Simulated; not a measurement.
# Pressure series in hypothetical NiAs type TlCl

Consider TlCl in the NiAs type structure (space group P6_3/mmc, No. 194; a = 4.347 Å, c = 7.726 Å; a hypothetical phase, not in the database extracts checked).

Cell and atoms are relaxed at each pressure.

All numbers come from PBEsol (PAW, no spin-orbit coupling).

Notes on the quantities. enthalpy: H = E + PV relative to the base's energy.

| variant | band gap | lattice parameter a | enthalpy |
|---|---|---|---|
| base | 1.77 eV | 434.7 pm | – |
| pressure −2 GPa | 2.06 eV | 457.0 pm | -0.42 eV/atom |
| pressure −1 GPa | 1.89 eV | 444.7 pm | -0.20 eV/atom |
| pressure 0.9 GPa | 1.72 eV | 425.9 pm | +0.17 eV/atom |
| pressure 2.1 GPa | 1.54 eV | 413.3 pm | +0.40 eV/atom |
| pressure 4.5 GPa | 0.93 eV | 385.7 pm | +0.81 eV/atom |
| pressure 15 GPa | zero | 336.0 pm | +2.33 eV/atom |
| pressure 22.5 GPa | zero | 322.4 pm | +3.27 eV/atom |
| pressure 30 GPa | zero | 313.5 pm | +4.15 eV/atom |

A case with no gap was solved on a k-mesh chosen for an insulator, which is coarse for it. From pressure 4.5 GPa on, the axis ratios lie over 15 % from the base's, so the cell there is far from its starting form. Spin-orbit coupling, missing from the scalar runs, can matter with Tl. Load acts through the strain it causes; cell and atoms are relaxed under it. Whether these cells are dynamically stable was not tested. No other phases were tried under pressure. All final runs are without spin polarisation. The zero or small gap of TlCl under pressure 15 GPa and TlCl under pressure 22.5 GPa can change with the level of theory.
